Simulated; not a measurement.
PbI2 (model structure, started from the CdCl2 type, R-3m, No. 166, 3 atoms in the primitive cell; a and c are those of the hexagonal cell, which spans three layers): properties by level of theory

```json
[
 {"level (code)": "PBE", "lattice parameter a (Å)": "4.674", "c axis length (Å)": "23.516"},
 {"level (code)": "PBEsol", "lattice parameter a (Å)": "4.539", "c axis length (Å)": "21.459"},
 {"level (code)": "PBE-D3(BJ)", "lattice parameter a (Å)": "4.551", "c axis length (Å)": "21.175"}
]
```

The program's density-functional and Hartree–Fock values are scalar-relativistic unless marked +SOC, with PAW data made under PBE.

The computed numbers hold no vibrational or temperature effects.

A model structure was made by putting elements into a prototype or built by hand; here it ended with the formula and space group of a phase in our tables.

The program is a code for electronic structure.
